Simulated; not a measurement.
Subject: the strain energy of Si, cell A over cell B. The value is E(A) − E(B), in meV per atom.

A: Si (Imma), 4 atoms in the cell, strained: lattice held at the given values; this is a structure built by hand that this text hasn't matched to a measured one, k-point mesh 5×7×9 on the run's own vectors.
```
CELL_PARAMETERS angstrom
      5.95500     0.00000     0.00000
      0.00000     4.21082     0.00000
      0.00000     0.00000     3.50238
ATOMIC_POSITIONS crystal
  Si 0.01000 0.00000 0.00000
  Si 0.24000 0.50000 0.00000
  Si 0.51000 0.50000 0.50000
  Si 0.74000 0.00000 0.50000
```

B: Si (diamond, Fd-3m), 2 atoms in the cell, k-point mesh 10×10×10 on the run's own vectors.
```
CELL_PARAMETERS angstrom
      0.00000     2.73499     2.73499
      2.73499     0.00000     2.73499
      2.73499     2.73499     0.00000
ATOMIC_POSITIONS crystal
  Si 0.75000 0.75000 0.75000
  Si 0.50000 0.50000 0.50000
```

Computed with an electronic-structure code (plane waves, PAW), the program's default PAW set, cutoff 420 eV, 500 eV for r2SCAN. The structures are at rest with PBE, within the held lattices; other levels are single points on them. Neutral cells; Fermi-Dirac smearing of at most 0.05 eV in the solids, energies taken to zero width. The lattices are those relaxed with PBE or held as stated, so at other levels the solids can be strained, which adds to the spread. A dispersion term (D3(BJ), or D4 for r2SCAN) was computed beside these levels and is taken off wherever the name lacks it. No zero-point or thermal terms. No phonons were computed, so the higher form may be unstable once its symmetry is let go.

Estimate the value that r2SCAN returns for this input.

260 meV/atom for A less B, so Si (diamond, Fd-3m) (B) lies lower.

What do the other levels give, and how wide is the spread?


```json
[
 {"Method": "PBE", "value (meV/atom)": "226", "less r2SCAN": "-34"}
]
```

The levels shown span 34 meV/atom, from PBE (226) to r2SCAN (260).

The program is a first-principles code.
